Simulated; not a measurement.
```
Rb2S
1.0
    4.95369     0.00000     0.00000
   -2.47684     4.29002     0.00000
    0.00000     0.00000     4.74739
S Rb
1 2
Direct
  0.00000   0.00000   0.00000
  0.33333   0.66667   0.28504
  0.66667   0.33333   0.71496
```

No spin polarisation.

Calculations: PBEsol-D3(BJ), no spin-orbit coupling. Γ-centred 8×8×7 mesh, Fermi–Dirac width 0.05 eV.

### Question
Estimate the electron mass (principal values).

### Answer
0.28, 0.28, 0.32 mₑ.

### Question
Predict the band gap.

### Answer
1.79 eV.

Effective masses come from finite differences of ±0.01 Å⁻¹. One number stands for values within 4 % of each other. This trigonal cell is hypothetical: it was made by putting Rb for Na in a trigonal Na2S cell and relaxing it, and its stability was not tested. Real Rb2S has the cubic antifluorite structure.
